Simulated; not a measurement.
The parent structure is PtS2 in the CdI2 type structure (space group P-3m1, No. 164; a = 3.552 Å, c = 5.128 Å; layered, stacked along the Cartesian z axis).

Level of theory: r2SCAN+rVV10, no spin-orbit coupling.

Before the change:

The shortest interatomic distance is 2.389 Å and the density is 7.68 g/cm³.

It is then changed as follows: the layers are restacked (two layers a cell, second shifted by a/√3 one way, start P-3m1; a/√3 is a third of the long diagonal of a hexagonal layer's cell, and shifts in brackets are in units of the in-plane vectors) and relaxed.

Starting cell:

```
CELL_PARAMETERS angstrom
     -1.77615    -3.07638     0.00000
     -1.77615     3.07638     0.00000
      0.00000     0.00000   -10.25595
ATOMIC_POSITIONS crystal
  S  0.66667 0.33333 0.00000
  Pt 0.00000 0.00000 0.88047
  S  0.33333 0.66667 0.76093
  S  0.00000 0.00000 0.50000
  Pt 0.33333 0.66667 0.38047
  S  0.66667 0.33333 0.26093
```

Task: What happens to the energy relative to the base, shortest interatomic distance, density and gap character?

Result: The energy goes up by 24 meV/atom; the shortest interatomic distance decreases by 0.004 Å to 2.385 Å; the density falls by 0.85 g/cm³ to 6.83 g/cm³; the gap character (in this cell's own zone, which can be folded) comes out as indirect, K–Γ (73 % along) → k = (0, 0.273, 1/3) in the run's primitive reciprocal basis.

With Pt present, leaving out spin-orbit coupling can change the band edges. In every second gap between layers of the restacked cell, sulphur atoms sit directly above one another. Symmetry kept the layers from sliding off this stacking during the relaxation, so it need not be a minimum; no phonon test of stability was made.
